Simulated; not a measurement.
**A computed series for HfN: response to strain**

The reference is HfN in the rock salt structure (space group Fm-3m, No. 225; relaxed with 0.1 eV smearing).

```
CELL_PARAMETERS angstrom
      0.00000     2.27408     2.27408
      2.27408     0.00000     2.27408
      2.27408     2.27408     0.00000
ATOMIC_POSITIONS crystal
  N  0.00000 0.00000 0.00000
  Hf 0.50000 0.50000 0.50000
```

Cartesian axes are those of the cell as printed.

Strains are applied to the cell and any free atomic positions relax; under stress the whole cell relaxes.

Computed with PBE, PAW, 420 eV (no spin-orbit coupling).

Notes on the quantities. energy relative to the base: free energy F.

```csv
change,energy relative to the base,space group,volume per atom
base,0 meV/atom,Fm-3m (No. 225),11.76 Å³
isotropic strain +0.90 %,+6.8 meV/atom,Fm-3m (No. 225),12.08 Å³
uniaxial strain ε_yy = −4.11 %,+42 meV/atom,I4/mmm (No. 139),11.28 Å³
"uniaxial stress, 3 GPa tension along x",+0.6 meV/atom,I4/mmm (No. 139),11.81 Å³
tensor shear ε_yz = +3.47 %,+21 meV/atom,Immm (No. 71),11.75 Å³
"uniaxial stress, 5 GPa compression along z",?,I4/mmm (No. 139),?
```

### Question
Complete the table.

### Answer

- uniaxial stress, 5 GPa compression along z, energy relative to the base: +1.6 meV/atom
- uniaxial stress, 5 GPa compression along z, volume per atom: 11.69 Å³

Stability under load was not tested beyond the relaxation. All final runs are without spin polarisation. An odd electron count without spin: HfN.
